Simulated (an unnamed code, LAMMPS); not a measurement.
# Rutile RuO2: properties by level of theory

Reference values: lattice constant a 4.497 Å (measured, room temperature, no zero-point or thermal correction; as tabulated in Hiroi (2015), arXiv:1503.02262); lattice parameter c 3.105 Å (measured, room temperature, not corrected to a static lattice; as tabulated in Hiroi (2015), arXiv:1503.02262); bulk modulus 270 GPa (measured, room temperature, no zero-point or thermal correction; as tabulated in LI and ZENG (2008), arXiv:0807.3251).

```
level (code)                                  lattice parameter a (Å)  c axis length (Å)  bulk modulus (GPa)
--------------------------------------------  -----------------------  -----------------  ------------------
ionic model grimes2000 (shell model, LAMMPS)                    4.447              3.152                 316
LDA (unnamed code)                                                    4.427              3.073                 301
r²SCAN (unnamed code)                                                 4.480              3.107                 280
```

Differences from the reference values (errors of the level alone only where the reference is corrected to a static lattice):

```json
[
 {"level": "ionic model grimes2000", "lattice constant a (%)": "-1.11", "lattice parameter c (%)": "+1.51", "bulk modulus (%)": "+17.0"},
 {"level": "LDA", "lattice constant a (%)": "-1.56", "lattice parameter c (%)": "-1.03", "bulk modulus (%)": "+11.5"},
 {"level": "r²SCAN", "lattice constant a (%)": "-0.38", "lattice parameter c (%)": "+0.06", "bulk modulus (%)": "+3.7"}
]
```

Nearest: lattice constant a, not ranked (reference at room or unstated temperature); lattice parameter c, not ranked (reference at room or unstated temperature); bulk modulus, not ranked (reference at room or unstated temperature). Empirical potentials aren't ranked on values they can be fitted to.

Empirical potentials (ionic model grimes2000) are fitted to chosen data, which need not cover the solid at hand: agreement can be built in, and what lay outside the fit can be far off.

The unnamed code's density-functional and Hartree–Fock values are scalar-relativistic unless marked +SOC, with PAW data made under PBE.

Differences are worked out from the printed values.

Computed values are for the static lattice.

The unnamed code is a first-principles code.
